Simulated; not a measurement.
Start of a relaxation of hcp Sc (1 0 0) on wurtzite GaN (1 0 0) (film strained to the substrate, started from cuts of the bulks and a machine-learned relaxation; slabs Ga10N10 and Sc8, which can lie off the formulas), prepared with a machine-learned potential:…

```yaml
crystal:
  lattice:
    - [5.24310, 0.00000, -0.14504]
    - [0.00000, 3.21848, 0.01230]
    - [1.70785, 1.45202, 24.78156]
  atoms:
    - { symbol: Ga, position: [0.40008, 0.37906, 0.06122] }
    - { symbol: Ga, position: [0.31526, 0.39329, 0.96835] }
    - { symbol: N, position: [0.77197, 0.36873, 0.05614] }
    - { symbol: N, position: [0.68515, 0.41967, 0.93278] }
    - { symbol: Ga, position: [0.36641, 0.82102, 0.17265] }
    - { symbol: Ga, position: [0.87013, 0.33868, 0.13262] }
    - { symbol: N, position: [0.74255, 0.82074, 0.17112] }
    - { symbol: N, position: [0.24648, 0.33863, 0.13631] }
    - { symbol: Ga, position: [0.34227, 0.26821, 0.28430] }
    - { symbol: Ga, position: [0.85021, 0.78585, 0.24662] }
    - { symbol: N, position: [0.71758, 0.26851, 0.28289] }
    - { symbol: N, position: [0.22479, 0.78628, 0.24649] }
    - { symbol: Ga, position: [0.31656, 0.71448, 0.39699] }
    - { symbol: Ga, position: [0.82908, 0.23291, 0.35824] }
    - { symbol: N, position: [0.69544, 0.71514, 0.39500] }
    - { symbol: N, position: [0.20339, 0.23323, 0.35789] }
    - { symbol: Ga, position: [0.90566, 0.11764, 0.57736] }
    - { symbol: Ga, position: [0.82672, 0.68030, 0.46842] }
    - { symbol: N, position: [0.65798, 0.15636, 0.50894] }
    - { symbol: N, position: [0.18130, 0.67982, 0.46938] }
    - { symbol: Sc, position: [0.94186, 0.56757, 0.66986] }
    - { symbol: Sc, position: [0.39651, 0.64235, 0.53361] }
    - { symbol: Sc, position: [0.97284, 0.00187, 0.77501] }
    - { symbol: Sc, position: [0.43842, 0.07615, 0.64914] }
    - { symbol: Sc, position: [0.03024, 0.44708, 0.88093] }
    - { symbol: Sc, position: [0.47242, 0.50438, 0.76439] }
    - { symbol: Sc, position: [0.79639, 0.89187, 0.99763] }
    - { symbol: Sc, position: [0.53992, 0.94261, 0.88388] }
```

Method: PBE (plane waves to 420 eV, PAW). Spin–orbit coupling is left out; the runs are not spin-polarised. Its k-point mesh 6×10×1, Fermi–Dirac width 0.05 eV.

Held fixed: cell quantities a, b, gamma; free forces relaxed under 0.04 eV/Å.

What does it relax into, and how much energy is released?

The energy falls by 0.691 eV, and the end has space group Cm.

```yaml
crystal:
  lattice:
    - [5.24136, 0.00023, -0.19821]
    - [0.00012, 3.21846, 0.01603]
    - [1.46153, 1.48007, 24.97958]
  atoms:
    - { symbol: Ga, position: [0.40889, 0.37086, 0.06294] }
    - { symbol: Ga, position: [0.28031, 0.41805, 0.97094] }
    - { symbol: N, position: [0.77984, 0.37417, 0.05717] }
    - { symbol: N, position: [0.64459, 0.43354, 0.93918] }
    - { symbol: Ga, position: [0.39470, 0.81685, 0.17152] }
    - { symbol: Ga, position: [0.89307, 0.33725, 0.13083] }
    - { symbol: N, position: [0.76965, 0.81806, 0.16928] }
    - { symbol: N, position: [0.26987, 0.33540, 0.13429] }
    - { symbol: Ga, position: [0.38069, 0.26159, 0.28229] }
    - { symbol: Ga, position: [0.88483, 0.78061, 0.24415] }
    - { symbol: N, position: [0.75761, 0.26210, 0.28123] }
    - { symbol: N, position: [0.26127, 0.78038, 0.24453] }
    - { symbol: Ga, position: [0.36644, 0.70583, 0.39445] }
    - { symbol: Ga, position: [0.87441, 0.22495, 0.35592] }
    - { symbol: N, position: [0.74388, 0.70636, 0.39318] }
    - { symbol: N, position: [0.24993, 0.22524, 0.35549] }
    - { symbol: Ga, position: [0.89855, 0.11221, 0.58121] }
    - { symbol: Ga, position: [0.88043, 0.67036, 0.46549] }
    - { symbol: N, position: [0.72081, 0.14807, 0.50963] }
    - { symbol: N, position: [0.23217, 0.67040, 0.46582] }
    - { symbol: Sc, position: [0.85290, 0.56487, 0.67627] }
    - { symbol: Sc, position: [0.44030, 0.63880, 0.52775] }
    - { symbol: Sc, position: [0.81782, 0.01160, 0.78313] }
    - { symbol: Sc, position: [0.35530, 0.07836, 0.64923] }
    - { symbol: Sc, position: [0.96119, 0.46189, 0.88327] }
    - { symbol: Sc, position: [0.32359, 0.52247, 0.76117] }
    - { symbol: Sc, position: [0.80703, 0.90225, 0.00087] }
    - { symbol: Sc, position: [0.48752, 0.95991, 0.88689] }
```
